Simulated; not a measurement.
Terminations of the (111)A surface of zinc-blende ZnS (Zn plane on top), measured from the surface '2x2 with 2 H on 4 top atoms'. Atoms come from or go to: Al: fcc Al, F: ½ F2(g), H: ½ H2(g), In: tetragonal indium, Mg: hcp Mg, N: ½ N2(g), O: ½ O2(g), Si: silicon, Zn: hcp Zn. ΔE is the energy of forming the row's surface from that one (negative: more stable at these reservoirs); the vacuum level's shift is aligned on the shared bottom. No zero-point or thermal terms. These are constructed structures in small cells; real faces may alloy, dewet or reconstruct in larger ones, and not all known structures of the face are among them. Slabs of about 13 Å with all that they carry, Fermi-Dirac smearing of 0.025 eV. Bottom of the slabs: H caps. Relaxed from the named starts with such symmetry as they have, on meshes of like density; energies extrapolated to zero smearing; no spin-orbit coupling, no U. Spin-polarised runs, if any, are marked in brackets, and their order is one that fits the cell; the others ran without spin. Where a second, spin-polarised start was run, the lower counts. A dash marks a value that is undefined for that row (no clear gap, or no work function of a gapped slab) or was not read reliably on its mesh.

Method: PBE (plane waves to 420 eV, PAW).

```
surface                                                                     atoms added per 1x1  ΔE per 1x1 (eV)  slab gap (eV)  shift of the vacuum level (eV)  work function (eV)
--------------------------------------------------------------------------  -------------------  ---------------  -------------  ------------------------------  ------------------
2x2 In adatom at T4 (1 In–S, 1 In–Zn bonds broke) [spin, 0.8 μB a cell]        -0.5 H, +0.25 In             0.40              –                           -1.20                3.66
2x2 O adatom at T4 (1 O–S bonds broke)                                          -0.5 H, +0.25 O            -0.18           1.17                           -0.78                   –
2x2 Si adatom at H3                                                            -0.5 H, +0.25 Si              ___           0.57                           -1.35                   –
2x2 Al adatom at T4 [spin, 1.0 μB a cell]                                      +0.25 Al, -0.5 H             0.52            ___                           -1.08                   –
OH on every top atom                                                               +0.5 H, +1 O              ___              –                            0.87                7.62
relaxed from the ideal Zn-terminated 1x1 (like top atoms buckled by 0.9 Å)               -0.5 H             0.48              –                           -0.92                   –
2x2 Zn adatom at T1 (3 S–Zn bonds broke)                                       -0.5 H, +0.25 Zn             0.40           1.57                           -1.17                   –
2x2 Mg adatom at H3                                                            -0.5 H, +0.25 Mg             0.56              –                           -1.70                3.49
2x2 Si adatom at T4                                                            -0.5 H, +0.25 Si             0.41           0.98                           -0.89                   –
2x2 with 2 OH on 4 top atoms [spin start, no net moment]                                 +0.5 O            -1.32           1.72                            0.48                   –
2x2 with 2 F on 4 top atoms                                                      +0.5 F, -0.5 H            -1.58           2.10                            2.08                   –
NH2 on every top atom                                                              +1.5 H, +1 N              ___              –                           -1.63                5.08
```

### Question
Some entries are withheld; supply them.

### Answer

- 2x2 Si adatom at H3, ΔE per 1x1 (eV): 0.55
- 2x2 Al adatom at T4 [spin, 1.0 μB a cell], slab gap (eV): 0.50
- OH on every top atom, ΔE per 1x1 (eV): -1.82
- NH2 on every top atom, ΔE per 1x1 (eV): -0.23
